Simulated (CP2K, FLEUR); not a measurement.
A FLEUR input for a self-consistent single point of HfC (P1, 2 atoms in the cell) (DFT, PBE, all-electron FLAPW (FLEUR), scalar-relativistic valence):

Input of the input generator:

```
HfC FLAPW
&input film=f /
-0.0000000000 4.3787599924 4.3787599924
4.3787599924 0.0000000000 4.3787599924
4.3787599924 4.3787599924 -0.0000000000
1.0
1.0 1.0 1.0

2
72 -0.0004060000 0.0019910000 0.0034650000
6 0.5004060000 0.4980090000 0.4965350000

&comp jspins=1 /
&kpt div1=10 div2=10 div3=10 gamma=t /
&end /
```

```xml
<?xml version="1.0" encoding="UTF-8" standalone="no"?>
<fleurInput fleurInputVersion="0.39">
   <comment>
      HfC FLAPW                                                                                           
   </comment>
   <calculationSetup>
      <cutoffs Kmax="4.1" Gmax="16.4" GmaxXC="16.4" numbands="0"/>
      <scfLoop itmax="100" minDistance="0.00001" maxIterBroyd="40" imix="Anderson" alpha="0.05" precondParam="0.0" spinf="2.0"/>
      <coreElectrons ctail="T" frcor="F" kcrel="0" coretail_lmax="0"/>
      <xcFunctional name="pbe" relativisticCorrections="F"/>
      <magnetism jspins="1"/>
      <soc l_soc="F" theta="0.0" phi="0.0" spav="F"/>
      <expertModes spex="0" secvar="F"/>
      <geometryOptimization l_f="T" forcealpha="1.0" forcemix="BFGS" epsdisp="0.00001" epsforce="0.00001"/>
      <ldaU l_linMix="F" mixParam="0.05" spinf="1.0"/>
   </calculationSetup>
   <cell>
      <bzIntegration valenceElectrons="30.0" mode="gauss" fermiSmearingEnergy="0.00367493">
         <kPointListSelection listName="default-1"/>
         <!-- k-points included here -->
         <xi:include xmlns:xi="http://www.w3.org/2001/XInclude" href="kpts.xml"> </xi:include>
      </bzIntegration>
      <!-- symmetry operations included here -->
      <xi:include xmlns:xi="http://www.w3.org/2001/XInclude" href="sym.xml"> </xi:include>
      <bulkLattice scale="1.0">
         <bravaisMatrix>
            <row-1>    0.0000000000000000     4.3787599924000000     4.3787599924000000</row-1>
            <row-2>    4.3787599924000000     0.0000000000000000     4.3787599924000000</row-2>
            <row-3>    4.3787599924000000     4.3787599924000000     0.0000000000000000</row-3>
         </bravaisMatrix>
      </bulkLattice>
   </cell>
   <atomSpecies>
      <species name="Hafnium (Hf)" element="Hf" atomicNumber="72">
         <mtSphere radius="2.53" gridPoints="893" logIncrement="0.015"/>
         <atomicCutoffs lmax="10" lnonsphr="8"/>
         <electronConfig flipSpins="F">
            <coreConfig>(1s1/2) (2s1/2) (2p1/2) (2p3/2) (3s1/2) (3p1/2) (3p3/2) (4s1/2) (3d3/2) (3d5/2) (4p1/2) (4p3/2) (4d3/2) (4d5/2)</coreConfig>
            <valenceConfig>(5s1/2) (5p1/2) (5p3/2) (6s1/2) (4f5/2) (4f7/2) (5d3/2) (5d5/2)</valenceConfig>
            <stateOccupation state="(5d3/2)" spinUp="0.4" spinDown="0.4"/>
            <stateOccupation state="(5d5/2)" spinUp="0.6" spinDown="0.6"/>
         </electronConfig>
         <energyParameters s="6" p="6" d="5" f="5"/>
         <lo type="SCLO" l="0" n="5" eDeriv="0"/>
         <lo type="SCLO" l="1" n="5" eDeriv="0"/>
         <lo type="SCLO" l="3" n="4" eDeriv="0"/>
      </species>
      <species name="Carbon (C)" element="C" atomicNumber="6">
         <mtSphere radius="1.42" gridPoints="503" logIncrement="0.02"/>
         <atomicCutoffs lmax="6" lnonsphr="4"/>
         <electronConfig flipSpins="F">
            <coreConfig>(1s1/2)</coreConfig>
            <valenceConfig>(2s1/2) (2p1/2) (2p3/2)</valenceConfig>
            <stateOccupation state="(2p1/2)" spinUp="0.3333333333333" spinDown="0.3333333333333"/>
            <stateOccupation state="(2p3/2)" spinUp="0.6666666666667" spinDown="0.6666666666667"/>
         </electronConfig>
         <energyParameters s="2" p="2" d="3" f="4"/>
      </species>
   </atomSpecies>
   <atomGroups>
      <atomGroup species="Hafnium (Hf)">
         <relPos label="                   1">-.0004060000 .0019910000 .0034650000</relPos>
         <force calculate="T" relaxXYZ="TTT"/>
      </atomGroup>
      <atomGroup species="Carbon (C)">
         <relPos label="                   2">-.4995940000 .4980090000 .4965350000</relPos>
         <force calculate="T" relaxXYZ="TTT"/>
      </atomGroup>
   </atomGroups>
   <output dos="F" band="F" slice="F">
      <checks vchk="F" cdinf="F"/>
      <bandDOS minEnergy="-.5*Htr" maxEnergy="0.5*Htr" sigma="0.015" storeEVData="T"/>
      <vacuumDOS vacdos="F" integ="F" star="F" nstars="0" locx1="0.0" locy1="0.0" locx2="0.0" locy2="0.0" nstm="0" tworkf="0.0"/>
      <unfoldingBand unfoldBand="F" supercellX="1" supercellY="1" supercellZ="1"/>
      <plotting iplot="0" polar="F">
         <plot TwoD="T" vec1="  1.0  0.0  0.0" vec2="  0.0  1.0  0.0" vec3="  0.0  0.0  1.0" zero="  0.0  0.0  0.0" file="plot"/>
      </plotting>
      <chargeDensitySlicing numkpt="0" minEigenval="0.0" maxEigenval="0.0" nnne="0" pallst="F"/>
      <specialOutput eonly="F"/>
      <magneticCircularDichroism mcd="F" energyLo="-10.0" energyUp="0.0"/>
   </output>
  <!-- We include the file relax.xml here to enable relaxations (see documentation) -->
  <xi:include xmlns:xi="http://www.w3.org/2001/XInclude" href="relax.xml"> <xi:fallback/> </xi:include>
</fleurInput>
```

Q: Write the same calculation as an input for CP2K.

A: One input that does it (others would too):

```
&GLOBAL
  PROJECT run
  RUN_TYPE ENERGY_FORCE
  PRINT_LEVEL MEDIUM
&END GLOBAL
&FORCE_EVAL
  METHOD Quickstep
  STRESS_TENSOR ANALYTICAL
  &DFT
    BASIS_SET_FILE_NAME BASIS_MOLOPT
    POTENTIAL_FILE_NAME GTH_POTENTIALS
    &QS
      METHOD GPW
      EPS_DEFAULT 1E-10
    &END QS
    &MGRID
      CUTOFF 500
      REL_CUTOFF 60
      NGRIDS 5
    &END MGRID
    &SCF
      SCF_GUESS ATOMIC
      EPS_SCF 1E-6
      MAX_SCF 100
      ADDED_MOS 4
      &DIAGONALIZATION
        ALGORITHM STANDARD
      &END DIAGONALIZATION
      &MIXING
        METHOD BROYDEN_MIXING
        ALPHA 0.3
        NBUFFER 10
      &END MIXING
      &SMEAR ON
        METHOD GAUSSIAN
        SIGMA [eV] 0.1
      &END SMEAR
    &END SCF
    &KPOINTS
      SCHEME MONKHORST-PACK 10 10 10
      GAMMA_CENTERED T
    &END KPOINTS
    &XC
      &XC_FUNCTIONAL PBE
      &END XC_FUNCTIONAL
    &END XC
    &PRINT
      &MO
        EIGENVALUES T
        OCCUPATION_NUMBERS T
        NDIGITS 8
        FILENAME mo
        &EACH
          QS_SCF 0
        &END EACH
        ADD_LAST NUMERIC
      &END MO
      &MULLIKEN ON
      &END MULLIKEN
    &END PRINT
  &END DFT
  &SUBSYS
    &CELL
      A 3.27693100 0.00000000 0.00000000
      B 1.63846500 2.83790500 0.00000000
      C 1.63846500 0.94596800 2.67560300
      PERIODIC XYZ
    &END CELL
    &COORD
      Hf       0.00760903     0.00892805     0.00927096
      C        3.26932147     1.88300845     1.32853054
    &END COORD
    &KIND Hf
      BASIS_SET DZVP-MOLOPT-SR-GTH-q12
      POTENTIAL GTH-PBE-q12
    &END KIND
    &KIND C
      BASIS_SET DZVP-MOLOPT-SR-GTH-q4
      POTENTIAL GTH-PBE-q4
    &END KIND
  &END SUBSYS
  &PRINT
    &FORCES ON
    &END FORCES
    &STRESS_TENSOR ON
    &END STRESS_TENSOR
  &END PRINT
&END FORCE_EVAL
```

Basis, cutoffs, solver keys and any potentials are the target program's own. This input uses DFT PBE, GPW, DZVP-MOLOPT-SR-GTH basis, GTH-PBE potentials (GTH_POTENTIALS).

The starting cell comes from a database of computed structures (which also holds hypothetical and non-ambient phases and stackings), without a prior relaxation at this level. Its atoms were displaced at random from the sites of space group no. 225.
